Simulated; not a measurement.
A computed series for ZnInGaO4: pressure series

Start from ZnInGaO$_{4}$ (space group R3m, No. 160), an ordered model with Ga and Zn in separate layers. In the real crystal the two share these sites in a disordered way.

```yaml
crystal:
  lattice:
    - [1.65738, 0.95689, 8.58370]
    - [-1.65738, 0.95689, 8.58370]
    - [0.00000, -1.91377, 8.58370]
  atoms:
    - { symbol: In, position: [0.99705, 0.99705, 0.99705] }
    - { symbol: Ga, position: [0.21287, 0.21287, 0.21287] }
    - { symbol: Zn, position: [0.78131, 0.78131, 0.78131] }
    - { symbol: O, position: [0.13627, 0.13627, 0.13627] }
    - { symbol: O, position: [0.87883, 0.87883, 0.87883] }
    - { symbol: O, position: [0.28876, 0.28876, 0.28876] }
    - { symbol: O, position: [0.70491, 0.70491, 0.70491] }
```

Cell and atoms are relaxed at each pressure.

Level of theory: PBEsol/PAW, without spin-orbit coupling.

Candidates:
(a) pressure 30 GPa
(b) pressure 15 GPa
(c) pressure 22.5 GPa
(d) pressure 0.9 GPa

Base values:

| Item | Value |
|---|---|
| Band gap | 1.17 eV |

Q: Order them by band gap, highest first.

A: (a) pressure 30 GPa (1.69 eV), (c) pressure 22.5 GPa (1.58 eV), (b) pressure 15 GPa (1.46 eV), (d) pressure 0.9 GPa (1.19 eV)

Load acts through the strain it causes; cell and atoms are relaxed under it. Stability against distortions was not tested. Competing high-pressure phases were not computed.
